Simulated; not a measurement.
A periodic model of amorphous Si$_{24}$O$_{51}$W:

```
WO51Si24
1.0
   10.40703    -0.28928    -0.02577
   -0.28928    10.69372    -0.14174
   -0.02577    -0.14174    10.28745
Si O W
24 51 1
Direct
  0.07642   0.26253   0.97477
  0.48875   0.47707   0.50137
  0.98062   0.77344   0.09611
  0.84570   0.84003   0.35589
  0.28023   0.87583   0.11659
  0.35278   0.07660   0.33834
  0.85980   0.74092   0.81047
  0.25455   0.92635   0.58621
  0.70702   0.49170   0.89857
  0.41336   0.57592   0.89568
  0.83824   0.12100   0.38371
  0.25964   0.32756   0.83590
  0.41537   0.33280   0.26943
  0.63392   0.65182   0.34434
  0.36284   0.61863   0.19384
  0.58885   0.09750   0.51374
  0.02752   0.71883   0.55722
  0.42830   0.28425   0.69015
  0.84705   0.52568   0.17269
  0.41464   0.86199   0.84387
  0.78552   0.21920   0.86982
  0.20301   0.53031   0.41472
  0.02397   0.32142   0.27290
  0.67622   0.96378   0.73831
  0.51209   0.40824   0.63656
  0.75559   0.58075   0.28420
  0.90323   0.40343   0.23620
  0.49939   0.24347   0.16662
  0.69238   0.79797   0.36191
  0.33743   0.50949   0.49172
  0.36347   0.78129   0.19200
  0.42879   0.71352   0.82165
  0.96633   0.20926   0.36777
  0.87201   0.98059   0.42172
  0.72646   0.17218   0.47983
  0.96991   0.71405   0.70197
  0.51375   0.62668   0.24909
  0.55388   0.93919   0.83504
  0.10883   0.60012   0.51953
  0.32986   0.90297   0.96689
  0.31933   0.48053   0.81428
  0.12644   0.83361   0.10293
  0.92250   0.79140   0.94939
  0.78030   0.60778   0.82466
  0.07587   0.26341   0.13591
  0.93013   0.21240   0.92402
  0.33693   0.91156   0.71036
  0.96429   0.62506   0.13172
  0.92502   0.74570   0.44447
  0.49295   0.16859   0.60862
  0.69137   0.18351   0.99564
  0.42339   0.27630   0.84779
  0.76343   0.48005   0.04542
  0.51248   0.06908   0.36828
  0.35214   0.44449   0.20162
  0.19763   0.18955   0.91448
  0.12021   0.39144   0.90114
  0.35032   0.60512   0.03476
  0.26904   0.28284   0.67294
  0.31897   0.22229   0.33371
  0.12701   0.84678   0.56215
  0.59005   0.59921   0.48789
  0.76438   0.11100   0.23989
  0.77348   0.85140   0.75391
  0.29600   0.00672   0.20874
  0.23497   0.62128   0.29497
  0.29019   0.01545   0.47237
  0.55614   0.98031   0.10453
  0.12625   0.40053   0.36582
  0.74096   0.35591   0.82572
  0.89502   0.84661   0.20555
  0.52056   0.37683   0.38247
  0.55826   0.52335   0.90911
  0.75024   0.10215   0.76825
  0.62229   0.96866   0.58732
  0.61948   0.12668   0.14204
```

Methods: PBE, scalar-relativistic without spin-orbit coupling; r2SCAN, scalar-relativistic without spin-orbit coupling; HSE06, scalar-relativistic without spin-orbit coupling. Neutral PBE cell, which sets geometry, pressure and energy: sampling: a 2×2×2 Γ-centred mesh; Fermi-Dirac width 0.02 eV; no spin polarisation. Exact exchange is cut at the faces of this 10 Å cell, which leaves hybrid gaps a finite-size error.

It comes from a melt-quench run on a machine-learned potential (CHGNet), relaxed afterwards by DFT. O atoms were pushed apart during the dynamics, to hinder bonds among them. The hot cell started wider than the set density and was brought back towards it in steps. It is the lowest in DFT energy of 2 quenches. It is a model cell: composition and starting density were chosen by hand, and all elements were melted together. No dispersion term was used. The quench was far faster than any real one, so the model tends to hold more defects than a real film. Values belong to this one cell and scatter from quench to quench. The volume was held where the preparation left it and the shape relaxed.

Q: Give the pressure, the energy against reference phases and the spacing of the highest filled and lowest empty levels.

A: 
| Item | Value |
|---|---|
| Pressure on a 2×2×2 Γ-centred mesh | -0.26 GPa |
| Largest force and stress component on that mesh (the relaxation ran on the zone centre alone) | 0.02 eV/Å and 0.3 GPa |
| Energy relative to alpha cristobalite + WO3 (P4/nmm) (lowest mix at this level among the phases computed, not always the ambient ones) | 160 meV/atom |
| Gap between localised states on a 2×2×2 Γ-centred mesh (PBE) | 2.15 eV |
| Gap between localised states at the zone centre (PBE) | 2.15 eV |
| Gap between localised states at the zone centre (r2SCAN) | 2.45 eV |
| Gap between localised states at the zone centre (HSE06) | 3.66 eV |
| Distance between the nearest levels spread over more than a fifth of the atoms or a third of the atoms of their main element (six at least) (PBE, zone centre) | 5.49 eV |

Q: At PBE and the zone centre, how localised are the states just below and above the Fermi level (participation number: the atoms over which a state spreads)?

A: The highest filled state is spread over 3.9 atoms' worth, largest on O52, with weights by element (charge in smoothed Voronoi cells) O 0.96, Si 0.04, W 0.00. The lowest empty state is spread over 3.0 atoms' worth, largest on W76, with weights by element (charge in smoothed Voronoi cells) W 0.54, O 0.43, Si 0.03.

At PBE the levels at both edges of the gap are localised (band-tail or defect states), and the nearest spread-out levels lie 5.5 eV apart at the zone centre.

Bonds are counted up to Si-Si 2.60 Å, Si-O 2.00 Å, Si-W 2.74 Å, O-O 1.58 Å, O-W 2.51 Å, W-W 3.04 Å. Two cations that share two anions don't count as bonded, nor two that share one unless they lie closer than Si-Si 2.38 Å, Si-W 2.66 Å, W-W 2.95 Å.

Added carriers, by PBE, scalar-relativistic without spin-orbit coupling on the zone centre alone. Charged cells keep the cell fixed and stand in a uniform background, with no image correction, at a width of 0.01 eV; where the count is odd the moment is locked at 1 μB, unless the neutral cell bore moments. Each starts from the undistorted neutral geometry alone. PBE's self-interaction favours spread-out carriers, so it can miss traps that a hybrid finds.

Q: What happens at PBE when the cell takes an extra electron and the atoms relax?

A: Relaxation lowers the charged cell by 1.34 eV. The largest moves are Si8 0.49 Å, O47 0.14 Å, O67 0.13 Å, O61 0.11 Å. The level that holds the added charge spreads over 2.6 atoms' worth, most on Si8 (weight 0.59): a localised (trapped) carrier, which neighbours of that atom can share. No bond crosses its cut-off with a change of over 0.15 Å (metal-metal contacts aside). Made neutral again at that geometry, the cell lies +1.36 eV from the neutral start (a closed shell was imposed there, with levels 0.11 eV apart, so this is an upper bound).

Q: What happens at PBE when the cell takes a hole and the atoms relax?

A: Relaxation lowers the charged cell by 0.24 eV. The largest moves are O41 0.13 Å, O57 0.12 Å, O31 0.10 Å, O45 0.08 Å. The level that was emptied spreads over 7.5 atoms' worth, most on O41 (weight 0.22): a partly localised carrier. No bond crosses its cut-off with a change of over 0.15 Å (metal-metal contacts aside). Made neutral again at that geometry, the cell lies +0.34 eV from the neutral start.

A PBE run started with 1 μB on atoms that lack a bond or may hold spare charge lost its moments; other starts weren't tried.
